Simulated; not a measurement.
# Zn on the Si site + 1 H (silicon host)

Level of theory: PBE, PAW (plane waves to 420 eV). Cell: 64 sites, 2×2×2; final energies on a 2×2×2 shifted mesh. Sites at the start: the Si site; H antibonding at the dopant. In all three charge states H relaxed to a place between Zn and one Si neighbour (about 1.73 Å from Zn and 1.5 Å from Si), so the results are for bond-centred H. Energies of charged states are corrected for periodic images (point charge plus alignment at distant sites). Dielectric constants: PBE linear response of the host. Host gap at this level: 0.61 eV. These values are not converged in cell size to better than tenths of an eV. Levels are measured in PBE's own, too narrow, gap. Spin–orbit coupling is left out. Each state is the lowest found from its start.

Formation energies E_f are given with the Fermi level at the valence-band maximum. Chemical conditions: host crystal and elements as references (Δμ(Si) = 0.00 eV, Δμ(Zn) = 0.00 eV, Δμ(H) = 0.00 eV; Zn taken from its element, since no compound that bounds it was computed at this level; H taken from its element, since no compound that bounds it was computed at this level; only phases computed here count, gases as isolated molecules at 0 K). Reference phases: H: H2 molecule in a box, Si: silicon, Zn: hcp Zn.

```csv
charge,moment (μB),point group,largest move off a lattice site (Å),image correction with alignment (eV),"E_f, host crystal and elements as references (eV)"
+1†,not spin-polarised,–,0.50,0.09,–
0†,1.0,–,0.51,0.00,1.82
−1,not spin-polarised,Cs,0.42,0.11,1.98
```

† Not settled in this cell, so no level is given: charge +1: a level filled in part, carriers not clearly localised, level within 0.1 eV of a band edge or past it; charge 0: a level filled in part, carriers not clearly localised.

Point groups are those of the whole cell at tolerances of 0.03 and 0.1 Å ("near" where only the looser one holds); none is given for unsettled states.

No other site or start that was run ended lower by more than 0.1 eV.
